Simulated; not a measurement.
Start of a relaxation of (CdSe)7/(NaCl)7 rock salt (110) superlattice on CdSe (CdSe held in this type, which need not be the stable form):

```
CELL_PARAMETERS angstrom
      4.05606     0.00000     0.00000
      0.00000     5.73904     0.00000
      0.00000     0.00000    28.18254
ATOMIC_POSITIONS crystal
  Cd 0.00000 0.00000 0.00000
  Se 0.00000 0.50000 0.00000
  Cd 0.50000 0.50000 0.07196
  Se 0.50000 0.00000 0.07196
  Cd 0.00000 0.00000 0.14392
  Se 0.00000 0.50000 0.14392
  Cd 0.50000 0.50000 0.21588
  Se 0.50000 0.00000 0.21588
  Cd 0.00000 0.00000 0.28784
  Se 0.00000 0.50000 0.28784
  Cd 0.50000 0.50000 0.35980
  Se 0.50000 0.00000 0.35980
  Cd 0.00000 0.00000 0.43176
  Se 0.00000 0.50000 0.43176
  Na 0.50000 0.50000 0.50319
  Cl 0.50000 0.00000 0.50319
  Na 0.00000 0.00000 0.57409
  Cl 0.00000 0.50000 0.57409
  Na 0.50000 0.50000 0.64498
  Cl 0.50000 0.00000 0.64498
  Na 0.00000 0.00000 0.71588
  Cl 0.00000 0.50000 0.71588
  Na 0.50000 0.50000 0.78678
  Cl 0.50000 0.00000 0.78678
  Na 0.00000 0.00000 0.85767
  Cl 0.00000 0.50000 0.85767
  Na 0.50000 0.50000 0.92857
  Cl 0.50000 0.00000 0.92857
```

These are PBE (plane waves to 420 eV, PAW) values and carry that method's errors. Spin–orbit coupling is left out. Its k-point mesh 8×6×1, Fermi–Dirac width 0.01 eV.

Held fixed: cell quantities a, b, angles; free forces relaxed under 0.02 eV/Å.

What does it relax into, and how much energy is released?

The energy falls by 0.164 eV, and the end has space group Pmmm, which the start had and the run cannot lower.

```
CELL_PARAMETERS angstrom
      4.05606     0.00000     0.00000
      0.00000     5.73904     0.00000
      0.00000     0.00000    28.48371
ATOMIC_POSITIONS crystal
  Cd 0.00000 0.00000 0.00630
  Se 0.00000 0.50000 0.00353
  Cd 0.50000 0.50000 0.07033
  Se 0.50000 0.00000 0.07278
  Cd 0.00000 0.00000 0.14584
  Se 0.00000 0.50000 0.14476
  Cd 0.50000 0.50000 0.21588
  Se 0.50000 0.00000 0.21588
  Cd 0.00000 0.00000 0.28593
  Se 0.00000 0.50000 0.28700
  Cd 0.50000 0.50000 0.36143
  Se 0.50000 0.00000 0.35898
  Cd 0.00000 0.00000 0.42547
  Se 0.00000 0.50000 0.42823
  Na 0.50000 0.50000 0.50505
  Cl 0.50000 0.00000 0.50334
  Na 0.00000 0.00000 0.57510
  Cl 0.00000 0.50000 0.57592
  Na 0.50000 0.50000 0.64563
  Cl 0.50000 0.00000 0.64529
  Na 0.00000 0.00000 0.71588
  Cl 0.00000 0.50000 0.71588
  Na 0.50000 0.50000 0.78613
  Cl 0.50000 0.00000 0.78648
  Na 0.00000 0.00000 0.85666
  Cl 0.00000 0.50000 0.85584
  Na 0.50000 0.50000 0.92672
  Cl 0.50000 0.00000 0.92843
```
